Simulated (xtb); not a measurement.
xtb 6.7.1, GFN1-xTB: Zr(Cl)3(MeCp) (C[c-]1cccc1.[Cl][Zr+]([Cl])[Cl]), 17 atoms. The geometry is a generated start, not checked to be a minimum at this level.

| Property | Result |
|---|---|
| method | GFN1-xTB |
| --acc | 1 (default) |
| --etemp (K) | 300 (default) |
| detailed input (--input) | none: ANC optimiser, Lindh (1995) Hessian, microcycle=20, maxdispl=1.0, hlow=0.01 (default) |
| basis functions | 78 |
| valence electrons | 56 |

```xyz
17

Zr     1.1458     1.0082     0.3727
Cl     3.4032     0.9925     0.0391
Cl     1.1228     0.7538     2.6433
Cl     0.7323     3.2491     0.2513
C     -1.6081    -0.8988     1.3074
C     -0.7222    -0.5287     0.1483
C      0.4536    -1.2155    -0.2636
C      0.9394    -0.5929    -1.4471
C      0.0860     0.4946    -1.7512
C     -0.9402     0.5354    -0.7651
H     -2.6367    -0.6033     1.1051
H     -1.2821    -0.4052     2.2279
H     -1.5808    -1.9751     1.4728
H      0.8239    -2.1422     0.1632
H      1.7482    -0.9594    -2.0696
H      0.1248     1.1035    -2.6481
H     -1.8099     1.1841    -0.7863
```

Charge 0 and multiplicity 1 are set for this test and not shown to be the ground state.

The structure is relaxed from this start with --opt LEVEL for the levels crude, sloppy, loose, lax, normal, tight, vtight, extreme, once each. Up to the end of the extreme run atoms move by at most 0.93 Å along an axis.

**Question.** What is the loosest level that ends within 1 meV of the extreme run, and how many cycles does it take?

**Answer.** vtight: 62 cycles against 64, ending 0.0013 meV above.

```
level    cycles  energy above the extreme run (meV)  gradient norm (eV/Å)
-------  ------  ----------------------------------  --------------------
crude         4                                  21                  0.11
sloppy        5                                  20                 0.088
loose         7                                  19                 0.040
lax           8                                  19                 0.029
normal        8                                  19                 0.029
tight        10                                  19                 0.021
vtight       62                          under 0.01                0.0024
extreme      64                                   —                0.0015
```
